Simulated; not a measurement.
Reference: AlP (F-43m), r2SCAN with spin-orbit coupling, rigid bands (plane waves, PAW); axes and stresses refer to this cell.

```
CELL_PARAMETERS angstrom
      0.00000     2.73920     2.73920
      2.73920     0.00000     2.73920
      2.73920     2.73920     0.00000
ATOMIC_POSITIONS crystal
  Al 0.00000 0.00000 0.00000
  P  0.75000 0.75000 0.75000
```

The Seebeck coefficient, p-type 1e19 cm⁻³ is 397 μV/K and the hole conductivity mass is 0.69 mₑ. The band gap is 1.91 eV.

| Change | Seebeck coefficient, p-type 1e19 cm⁻³ | hole conductivity mass | band gap |
|---|---|---|---|
| hydrostatic pressure 10 GPa | 398 μV/K | 0.66 mₑ | ? |
| hydrostatic pressure 5 GPa | 397 μV/K | 0.68 mₑ | ? |
| uniaxial stress along [111] of -1 GPa (compression positive) | 381 μV/K | 0.67 mₑ | 1.89 eV |
| uniaxial stress along [111] of -2 GPa (compression positive) | 361 μV/K | ? | 1.87 eV |
| uniaxial stress along [111] of 1 GPa (compression positive) | 373 μV/K | 0.61 mₑ | 1.87 eV |
| uniaxial stress along [111] of 2 GPa (compression positive) | 319 μV/K | 0.53 mₑ | 1.82 eV |

**Question.** Complete the blanks.

**Answer.** 
- hydrostatic pressure 10 GPa, band gap: 1.72 eV
- hydrostatic pressure 5 GPa, band gap: 1.81 eV
- uniaxial stress along [111] of -2 GPa (compression positive), hole conductivity mass: 0.63 mₑ

Masses are for dilute carriers at 300 K, harmonic means over directions unless an axis is named. Seebeck coefficients are for the stated density at 300 K, with one relaxation time for all states and whether or not that doping can be reached. Stresses and pressures are the targets of the relaxation.  The structure type is held under load, also where the real crystal would transform.
